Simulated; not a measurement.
Defect: interstitial Cu in zinc-blende CuBr, charge state +1. The step: a concerted move, in which Cu travels most; the atom moves 2.54 Å along (-0.32, -0.01, -0.31) of the unit cell; the moving atom starts with neighbours Br at 2.48, Br at 2.55, Br at 2.56; Cu at 2.56, 2 Cu at 2.58, Cu at 2.67 Å and ends with Br at 2.48, Br at 2.54, Br at 2.58; Cu at 2.57, 2 Cu at 2.59, Cu at 2.68 Å. A PBE band (plane-wave PAW, one k-point at (0.250, 0.250, 0.250), 64 host sites, 76 SCF runs with any check of the saddle's order, static, no finite-size correction) gives a forward barrier of 0.16 eV. The program found a first-order saddle point. The charge state is imposed; whether it is stable for some Fermi level was not computed. Sites that were not tried may lie lower. The start lies 0.25 eV above the lowest site run (PBE).

Single points at the band's start and saddle point can refine it. Rough cost of one point, in units of the band's mean SCF on the same machine:

```
Level                                                   Cost of one point
------------------------------------------------------  -----------------
PBE, a 2×2×2 k-point mesh shifted by half a step                  about 4
r2SCAN at 500 eV, one k-point at (0.250, 0.250, 0.250)            about 2
```

Which of these move the barrier by more than 0.1 eV, and how far does each move it?

Not one does. PBE, a 2×2×2 k-point mesh shifted by half a step: 0.00 eV; r2SCAN at 500 eV, one k-point at (0.250, 0.250, 0.250): -0.03 eV. Each functional is compared with PBE at the same k-points.

The program is a code for electronic structure.
